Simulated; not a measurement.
The reference is KNbO3 in the cubic perovskite structure (space group Pm-3m, No. 221; a = 4.026 Å).

Structures relaxed with Kohn–Sham DFT with the PBE functional, run with PAW and 420 eV plane waves, no SOC.

Base:

Simulated powder pattern, Co Kα, λ = 1.79026 Å (kinematic, ideal powder, no thermal factors, no anomalous dispersion; the 14 strongest lines at most, above 2 %, up to 2θ = 90°):

```tsv
2θ (°)	I/Imax (%)	hkl
25.69	45	(100)
36.65	100	(110)
52.80	40	(200)
59.62	18	(210)
65.99	36	(211)
77.92	23	(220)
83.66	8.7	(221)
89.34	17	(310)
```

The change: cell and atoms relaxed at a pressure of 7 GPa.

After the change:

Simulated powder pattern, Co Kα, λ = 1.79026 Å (kinematic, ideal powder, no thermal factors, no anomalous dispersion; the 14 strongest lines at most, above 2 %, up to 2θ = 90°):

| 2θ (°) | I/Imax (%) | hkl |
|---|---|---|
| 26.01 | 45 | (100) |
| 37.12 | 100 | (110) |
| 53.50 | 40 | (200) |
| 60.43 | 18 | (210) |
| 66.91 | 36 | (211) |
| 79.07 | 23 | (220) |
| 84.93 | 8.7 | (221) |

The indices refer to the base's conventional cell; one index is shown for lines that coincide.

Load acts through the strain it causes; cell and atoms are relaxed under it. Stability against distortions was not tested. Competing high-pressure phases were not computed. Many cubic perovskites are stable only at high temperature; tilts and polar distortions were not tested. This is not the structure that KNbO3 has at room temperature and ambient pressure.
